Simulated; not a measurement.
rock salt GaN, (110) cell, strained to MgO (GaN held in this type, which need not be the stable form; held in plane at the lattice of MgO): strain -0.34 and -0.34 % in plane, +0.15 % along the normal after relaxing.

```
CELL_PARAMETERS angstrom
      3.00776     0.00000     0.00000
      0.00000     4.25361     0.00000
      0.00000     0.00000     3.02269
ATOMIC_POSITIONS crystal
  Ga 0.00000 0.00000 0.00000
  N  0.00000 0.50000 0.00000
  Ga 0.50000 0.50000 0.50000
  N  0.50000 0.00000 0.50000
```

Levels used, each named beside its values: PBE (plane waves to 420 eV, PAW); PBE with spin-orbit coupling (plane waves to 420 eV, PAW); HSE06 (plane waves to 420 eV, PAW). Geometries and values that name no level are of the first. Values not marked SOC have no spin–orbit coupling; PBE gaps are too small against experiment. Its k-point mesh 10×7×10, Fermi–Dirac width 0.01 eV. HSE06 ran on meshes of its own (7×5×7); its edges and gaps are taken over the mesh and over extra points off it, mostly where PBE has its edges.

All levels ran on one geometry.

```tsv
level	mesh	gap (eV)	valence edge over the mean potential (eV)	conduction edge (eV)
PBE	10×7×10	0.40	6.54	6.94
HSE06	7×5×7	[?]	[?]	[?]
PBE+SOC	10×7×10	0.40	6.54	6.94
```

**Question.** Some entries are withheld; supply them.

**Answer.** 
- HSE06, gap (eV): 1.63
- HSE06, valence edge over the mean potential (eV): 5.78
- HSE06, conduction edge (eV): 7.41
